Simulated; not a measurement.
Cell and atoms of partly ordered Al30O49 on hcp Ru (0001): The frame is taken from a snapshot of dynamics held at 1350 K (mean kinetic temperature of the stretch 1382 K), run with the CHGNet potential and a short-range wall. O atoms were pushed apart under 1.9 Å during the dynamics, to hinder bonds among them. The film was packed at a set density and make-up, and crystal atoms are held in the hot stages. The stretch lasted under a few ps.

```
Al30Ru48O49
1.0
    8.16420     0.00000     0.00000
    0.00000     9.42721     0.00000
    0.00000     0.00000    20.22639
Ru Al O
48 30 49
Cartesian
  0.82380   0.48193   0.31096
  8.01249   3.27734   0.44741
  0.88821   5.24679   0.48800
  7.93479   7.97195   0.22736
  3.80039   0.86662  20.00131
  2.55852   2.93070   0.20764
  3.49683   5.42314   0.23086
  2.30368   7.57458   0.64546
  6.30747   0.85667   0.04911
  5.46700   3.11569  20.12855
  6.18856   5.69403   0.03687
  5.29624   7.91595  20.18464
  8.11727   1.96587   2.34693
  1.15458   4.12448   2.82650
  0.04244   6.65221   2.36319
  1.46640   9.01273   2.65534
  2.89536   1.28125   2.42411
  3.98162   3.98905   2.12339
  2.71836   6.31131   2.60490
  4.34482   8.76814   2.08704
  5.32455   1.81144   2.23457
  6.59613   4.08728   2.47284
  5.27805   6.56582   2.29919
  6.73540   8.95654   2.20797
  1.56728   1.01380   4.90225
  7.95605   3.05926   4.64831
  0.93622   5.61513   4.82804
  0.03573   8.14739   4.75053
  3.99633   0.55806   4.42839
  2.75739   3.16872   4.47098
  4.14045   5.39577   4.49912
  2.89676   7.62986   4.57137
  6.45310   0.78685   4.75967
  5.52930   3.22034   4.74622
  6.73557   5.48041   4.67412
  5.39087   7.93417   4.58898
  7.80313   1.42346   6.51429
  0.97546   3.90875   6.57382
  7.69033   6.07272   6.80962
  1.13477   8.73751   6.99780
  2.14489   1.72228   6.95060
  3.74157   4.07994   6.69016
  2.42453   6.40344   6.71759
  3.73926   8.74987   7.09693
  5.03009   1.70269   6.69091
  6.25936   3.77964   7.00683
  5.01737   6.19260   7.18093
  6.51403   8.83769   7.18358
  4.51596   7.53577  14.78780
  2.58399   8.13518  17.25677
  6.71983   4.39780  11.54633
  7.04298   6.01321  14.32805
  7.72009   3.11549  14.68112
  5.42700   0.05802  10.52490
  2.48384   3.63866  14.84301
  1.70610   4.71608  11.88986
  8.15390   8.61233  15.00818
  5.70560   5.32701  16.87965
  2.86247   2.47015   9.76550
  6.83774   1.36980  12.63011
  0.30406   0.40700  10.00630
  8.09857   8.34089  12.21993
  4.06622   2.97478  17.12125
  5.69960   7.25781  11.84937
  4.28821   0.99087  13.43273
  4.09035   5.25550  10.02620
  6.33292   7.89949  17.64101
  1.92229   1.67259  12.53985
  0.44883   5.67805  16.72991
  5.77243   2.58407   9.60610
  1.87124   6.94567   9.50883
  5.98174   0.85022  15.55913
  1.32837   1.29425  17.15325
  2.63624   5.13264  17.79596
  7.66007   3.23875  17.45068
  0.42883   4.57588   9.32145
  1.94307   6.36624  14.51462
  2.97516   7.76625  11.99949
  1.73703   3.52760   8.59680
  6.27823   2.23522  14.22443
  7.39386   4.45196  15.82329
  6.52339   9.27150  18.61388
  5.99621   3.63961  17.98387
  2.41971   2.61706  16.36545
  8.11198   0.21120  13.65496
  2.93559   7.31652  15.51404
  4.73276   9.29836  14.68933
  5.47985   5.50540  11.16389
  3.59882   2.46103  13.91224
  1.53634   1.16790   9.02558
  1.15639   2.70601  13.92116
  0.52388   6.12051   8.69255
  0.11049   6.67082  15.33271
  5.57535   0.38318  12.11933
  1.13607   8.32088  10.63158
  5.60526   6.25661  15.29408
  0.86416   9.08668  16.45206
  4.25451   1.32180   9.84184
  4.05355   3.74301   9.11769
  1.45665   7.46054  12.97996
  7.06538   6.23804  17.73476
  7.13540   4.54453  13.36238
  5.13359   1.81158  16.52599
  7.95073   1.88555  16.22561
  4.26486   7.01210  13.16236
  6.64305   3.85148   8.93163
  4.28192   7.98818  10.71695
  0.45658   1.86120  18.65069
  1.80155   5.11431  15.72242
  2.69169   0.30363  17.91827
  3.59776   6.55688   8.90849
  6.95183   7.30168  13.18131
  1.74781   6.76075  17.75721
  6.01969   2.82518  11.43462
  0.20794   4.87851  10.96681
  4.24649   4.48174  16.17812
  4.53452   7.51306  17.51197
  6.81896   0.85033   9.45064
  2.43369   2.92765  11.35062
  6.70848   8.68676  15.94863
  2.11788   5.08445  13.44970
  0.65554   4.43268  18.03682
  0.17291   1.46541  11.40056
  6.90668   8.30877  10.88208
  3.28158   3.51666  18.63301
  2.95221   0.26669  12.46649
  2.68844   5.82565  10.94911
```

All values below come from PBE, scalar-relativistic without spin-orbit coupling (plane waves to 420 eV, PAW). Sampling: a 2×2×1 Γ-centred mesh; Fermi-Dirac width 0.1 eV; no spin polarisation.

Problem. What static pressure (without the ions' kinetic part) does the frame have on this sampling and cutoff?

Solution. 3.71 GPa

Problem. Which atoms bear the largest forces, and how large is the r.m.s. force component?

Solution. Ru17 (5.46 eV/Å along [-0.36, 0.86, -0.35]), O94 (5.25 eV/Å along [-0.28, 0.20, 0.94]), Al76 (5.02 eV/Å along [-0.31, -0.75, -0.58]), Al54 (4.97 eV/Å along [-0.28, -0.24, -0.93]), O93 (4.68 eV/Å along [0.38, 0.80, -0.46]), O106 (4.64 eV/Å along [0.82, 0.45, 0.36]), Al60 (4.16 eV/Å along [0.66, 0.75, 0.04]), Ru25 (4.07 eV/Å along [-0.53, -0.55, -0.65]). The r.m.s. component is 1.46 eV/Å.
